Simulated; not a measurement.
The reference is MoTe2 (space group P6_3/mmc, No. 194; a = 3.497 Å, c = 13.696 Å; layered, stacked along the Cartesian z axis). Axes: x lies along a and z along c of the hexagonal cell.

The values are results of plane-wave PAW DFT at the PBE-D3(BJ) level (unnamed code 420 eV), no SOC, not measurements.

Strains are applied to the cell and any free atomic positions relax.

One change was made to it. Results:

```
quantity                base    after
-------------------  -------  -------
smallest direct gap  1.03 eV  0.95 eV
band gap             0.60 eV  0.56 eV
```

Which of these changes matches the shifts?
A) uniaxial strain ε_xx = −0.60 %
B) uniaxial strain ε_xx = −3.00 %
C) uniaxial strain ε_xx = −1.80 %

C, uniaxial strain ε_xx = −1.80 %. For comparison, the smallest direct gap in the other runs: uniaxial strain ε_xx = −0.60 % gives 1.00 eV; uniaxial strain ε_xx = −3.00 % gives 0.89 eV.

Spin-orbit coupling, missing from the scalar runs, can matter with Te. Stability against distortions was not tested. The program warned that a D3 coordination switch lies within reach, so dispersion energies are less smooth here.
